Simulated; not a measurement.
Consider the formation energy of Ge3N4 (Fd-3m) from the elements. Reaction: 3 Ge (diamond) + 2 N2 (gas) → Ge3N4 (Fd-3m). A negative value means that the right-hand side lies lower. The value is per atom of the solid.

Ge3N4 (Fd-3m), 14 atoms in the cell; this is a cell from a database of computed structures that this text hasn't matched to a measured one, k-point mesh 8×8×8 on the run's own vectors.
```
CELL_PARAMETERS angstrom
      0.00000     4.15672     4.15672
      4.15672     0.00000     4.15672
      4.15672     4.15672     0.00000
ATOMIC_POSITIONS crystal
  Ge 0.62500 0.62500 0.62500
  Ge 0.62500 0.12500 0.62500
  Ge 0.12500 0.62500 0.62500
  Ge 0.62500 0.62500 0.12500
  Ge 0.00000 0.00000 0.00000
  Ge 0.25000 0.25000 0.25000
  N  0.38321 0.38321 0.85037
  N  0.86679 0.86679 0.86679
  N  0.38321 0.85037 0.38321
  N  0.39963 0.86679 0.86679
  N  0.85037 0.38321 0.38321
  N  0.86679 0.39963 0.86679
  N  0.38321 0.38321 0.38321
  N  0.86679 0.86679 0.39963
```

Ge (diamond, Fd-3m), 2 atoms in the cell, k-point mesh 10×10×10 on the run's own vectors. Conventional cell: a = 5.7620 Å, b = 5.7620 Å, c = 5.7620 Å, α = 90.00°, β = 90.00°, γ = 90.00°.

An isolated N2 molecule (singlet) in a box of 11 × 11 × 13 Å.

Plane-wave PAW calculations with the program, its PAW set soft_1, cutoff 420 eV. The structures are at rest with PBE; other levels are single points on them. HSE06 runs on coarser k-point meshes, mended by the PBE difference between the two meshes. Neutral cells; Fermi-Dirac smearing of at most 0.05 eV in the solids, energies taken to zero width. The lattices are those relaxed with PBE, so at other levels the solids can be strained, which adds to the spread. A dispersion term (D3(BJ), or D4 for r2SCAN) was computed beside these levels and is taken off wherever the name lacks it. Static lattices, no vibrational contributions. Cells are local rest points, mostly with their start's symmetry.

Levels: PBE, PBE+D3(BJ), LDA, PBEsol, RPBE, HSE06.

Task: Is the change downhill or uphill at each level?

Result: uphill: PBE (0.10), RPBE (0.28), HSE06 (0.04); downhill: PBE+D3(BJ) (-0.05), LDA (-0.28), PBEsol (-0.10) (values in eV/atom; within 0.02 eV/atom of zero counts as too close to call). The levels span 0.56 eV/atom, from LDA (-0.28) to RPBE (0.28). They disagree on the sign.
